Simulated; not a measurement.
A stack in vacuum: Au-slab (1×1) on TiB2(0001), Ti-ended-slab (1×1), started at parallel, no shift (facing Au atop Ti, held by symmetry; layers strained to one cell); the local minimum reached from a spacing of 2.7 Å, and another start can end elsewhere.

Values marked by level come from PBE+D3(BJ) (plane waves to 420 eV, PAW); r2SCAN (plane waves to 500 eV, PAW). Geometries and values that name no level are of the first. Spin–orbit coupling is left out; the runs are not spin-polarised. Its k-point mesh 18×18×1, Fermi–Dirac width 0.05 eV. A dipole correction is on.

Question: Predict its spacing and binding.

Answer: 
- gap between facing atomic planes = 2.56 Å
- step of the vacuum level across the stack (top less bottom) = +0.36 eV
- in-plane strain of Au-slab against the same thin slab relaxed alone = +6.0 %
- interaction energy of the frozen layers = -225.0 meV/Å²
- interaction energy without the D3 term at this geometry = -147.7 meV/Å²
- interaction energy at r2SCAN, without a dispersion term, at this geometry = -167.1 meV/Å²
- work functions of the lower and upper faces = 4.68 and 5.04 eV
